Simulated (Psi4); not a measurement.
Psi4 1.11, WB97X/def2-svp: Zr(NH)(OMe)2 (C[O][Zr](=[NH])[O]C), 13 atoms. The geometry is a generated start, not checked to be a minimum at this level.

```json
{
  "task": "energy",
  "method": "wb97x",
  "basis": "def2-svp",
  "memory": "3 GB",
  "maxiter": "100",
  "keys_of_the_molecule_block": "symmetry c1",
  "scf_type": "df (default)",
  "e_convergence": "1e-06 (default)",
  "d_convergence": "1e-06 (default)",
  "dft_radial_points": "75 (default)",
  "dft_spherical_points": "302 (default)",
  "effective_core_potentials": "those of the basis set, past Kr",
  "basis_functions": "136",
  "grid_points": "278136"
}
```

```xyz
13

Zr    -0.3904     1.0749     1.3140
N     -1.8827    -0.0706     1.0666
H     -1.9681    -0.6569     0.2087
O     -0.1507     1.9696    -0.3565
C     -0.3610     1.2229    -1.5270
H     -1.4393     1.0079    -1.6584
H     -0.0128     1.8087    -2.3880
H      0.2086     0.2676    -1.4954
O      1.1205    -0.0777     1.4814
C      1.1990    -1.3724     0.9445
H      2.0069    -1.4170     0.1974
H      1.4319    -2.0895     1.7460
H      0.2381    -1.6677     0.4666
```

Charge 0 and multiplicity 1 are set for this test and not shown to be the ground state.

With the defaults (damping_percentage = 0, diis = true, scf_initial_accelerator = adiis, diis_max_vecs = 10, guess = auto, which took SAD, soscf = false, level_shift = 0, level_shift_cutoff = 0.01) it converges in 12 SCF iterations. One run each on 2 threads, with these changes:
- guess = modhuckel
- damping_percentage = 60
- diis_max_vecs = 20
- damping_percentage = 60, diis = false, scf_initial_accelerator = none
- diis_max_vecs = 3
- soscf = true
- damping_percentage = 20
- scf_initial_accelerator = none
- level_shift = 0.1, level_shift_cutoff = 0.001

Question: Name the settings that don't reach the solution of the defaults.

Answer: No convergence: damping_percentage = 60; damping_percentage = 60, diis = false, scf_initial_accelerator = none (the run ends without SCF convergence in 100 iterations). The rest reach the solution of the defaults.

| setting | SCF iterations | JK calls | end |
|---|---|---|---|
| soscf = true | 8 | 29 | same solution |
| level_shift = 0.1, level_shift_cutoff = 0.001 | 11 | 12 | same solution |
| the defaults | 12 | 13 | same solution |
| diis_max_vecs = 20 | 12 | 13 | same solution |
| guess = modhuckel | 12 | 52 | same solution |
| scf_initial_accelerator = none | 12 | 13 | same solution |
| diis_max_vecs = 3 | 18 | 19 | same solution |
| damping_percentage = 20 | 19 | 20 | same solution |
| damping_percentage = 60 | 100 | 101 | no convergence |
| damping_percentage = 60, diis = false, scf_initial_accelerator = none | 100 | 101 | no convergence |

An SOSCF iteration holds several JK calls; a Hückel guess adds calls on atoms.
